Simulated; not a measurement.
This concerns the surface energy of the Al(111) slab, the mean of its two faces. Reaction: 32 Al (fcc) → cell A.

Cell A: a slab of Al (fcc, Fm-3m) cut along (111), 32 atoms, hexagonal cell of 5.71 Å (28.3 Å²), symmetry P-3m1 within 0.02 Å, 16.6 Å thick under 16 Å of vacuum, in-plane vectors held at the crystal's; planes from bottom to top: Al4 × 8; all atoms within 0.5 Å of the crystal's sites, so no reconstruction; spin state with PBE: run without spin, k-point mesh 7×7×1.
```yaml
crystal:
  lattice:
    - [5.71499, 0.00000, 0.00000]
    - [-2.85750, 4.94933, 0.00000]
    - [0.00000, 0.00000, 32.33196]
  atoms:
    - { symbol: Al, position: [0.16667, 0.33333, 0.24252] }
    - { symbol: Al, position: [0.00000, 0.00000, 0.31576] }
    - { symbol: Al, position: [0.33333, 0.16667, 0.38924] }
    - { symbol: Al, position: [0.16667, 0.33333, 0.46306] }
    - { symbol: Al, position: [0.00000, 0.00000, 0.53694] }
    - { symbol: Al, position: [0.33333, 0.16667, 0.61076] }
    - { symbol: Al, position: [0.16667, 0.33333, 0.68424] }
    - { symbol: Al, position: [0.00000, 0.00000, 0.75748] }
    - { symbol: Al, position: [0.16667, 0.83333, 0.24252] }
    - { symbol: Al, position: [0.00000, 0.50000, 0.31576] }
    - { symbol: Al, position: [0.33333, 0.66667, 0.38924] }
    - { symbol: Al, position: [0.16667, 0.83333, 0.46306] }
    - { symbol: Al, position: [0.00000, 0.50000, 0.53694] }
    - { symbol: Al, position: [0.33333, 0.66667, 0.61076] }
    - { symbol: Al, position: [0.16667, 0.83333, 0.68424] }
    - { symbol: Al, position: [0.00000, 0.50000, 0.75748] }
    - { symbol: Al, position: [0.66667, 0.33333, 0.24252] }
    - { symbol: Al, position: [0.50000, 0.00000, 0.31576] }
    - { symbol: Al, position: [0.83333, 0.16667, 0.38924] }
    - { symbol: Al, position: [0.66667, 0.33333, 0.46306] }
    - { symbol: Al, position: [0.50000, 0.00000, 0.53694] }
    - { symbol: Al, position: [0.83333, 0.16667, 0.61076] }
    - { symbol: Al, position: [0.66667, 0.33333, 0.68424] }
    - { symbol: Al, position: [0.50000, 0.00000, 0.75748] }
    - { symbol: Al, position: [0.66667, 0.83333, 0.24252] }
    - { symbol: Al, position: [0.50000, 0.50000, 0.31576] }
    - { symbol: Al, position: [0.83333, 0.66667, 0.38924] }
    - { symbol: Al, position: [0.66667, 0.83333, 0.46306] }
    - { symbol: Al, position: [0.50000, 0.50000, 0.53694] }
    - { symbol: Al, position: [0.83333, 0.66667, 0.61076] }
    - { symbol: Al, position: [0.66667, 0.83333, 0.68424] }
    - { symbol: Al, position: [0.50000, 0.50000, 0.75748] }
```

Reference: Al (fcc, Fm-3m), 4 atoms in the cell, the relaxed perfect crystal repeated, atoms not moved again, k-point mesh 7×7×15 on the run's own vectors.

Plane-wave PAW calculations with the program, its default PAW set, cutoff 420 eV, 500 eV for r2SCAN. The structures are at rest with PBE, within the held lattices; other levels are single points on them. Neutral cells; Fermi-Dirac smearing of at most 0.10 eV in the solids, energies taken to zero width. The lattices are those relaxed with PBE, so at other levels the solids can be strained, which adds to the spread. Larger cells are relaxed from a start prepared with the learned potential CHGNet, on a coarser mesh till forces fall under 0.03 eV/Å, which some starts already meet. A dispersion term (D3(BJ), or D4 for r2SCAN) was computed beside these levels and is taken off wherever the name lacks it. No zero-point or thermal terms. The structures are the rest points that the relaxations reached, not proven lowest. Values are for these cell sizes.

Give the value at the level r2SCAN.

0.98 J/m², for 32 Al (fcc) → cell A.

List the value at the remaining levels and say how far they part.


```json
[
 {"Method": "PBE+D3(BJ)", "value (J/m²)": "1.25", "less r2SCAN": "0.27"},
 {"Method": "r2SCAN+D4", "value (J/m²)": "1.14", "less r2SCAN": "0.16"}
]
```

The levels shown span 0.27 J/m², from r2SCAN (0.98) to PBE+D3(BJ) (1.25).
